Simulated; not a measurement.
MgF₂ (Pa-3, No. 205, 12 atoms in the cell; start mp-1746; a measured phase of this formula has another space group)

Method: r²SCAN (PAW).

Run with plane-wave cutoff 560 eV, 8×8×8 k mesh, Fermi–Dirac smearing 0.01 eV, scalar-relativistic PAW data made under PBE.

Cell (relaxed with PBEsol):

Space group Pa-3 (No. 205); a = 4.954 Å, b = 4.954 Å, c = 4.954 Å, α = 90.00°, β = 90.00°, γ = 90.00°

```
atom  site  symmetry       x       y       z
----  ----  --------  ------  ------  ------
Mg      4a      .-3.  0.0000  0.0000  0.0000
F       8c       .3.  0.3401  0.3401  0.3401
```

| Quantity | Result |
|---|---|
| band gap | 7.95 eV (direct) |

Note: cell and atoms aren't relaxed at this level (pressure -1.2 GPa).

Static lattice: no zero-point or thermal effects.

A start named mp-… is a Materials Project structure, which need not be a measured phase.

The program is a quantum-chemistry and plane-wave code.
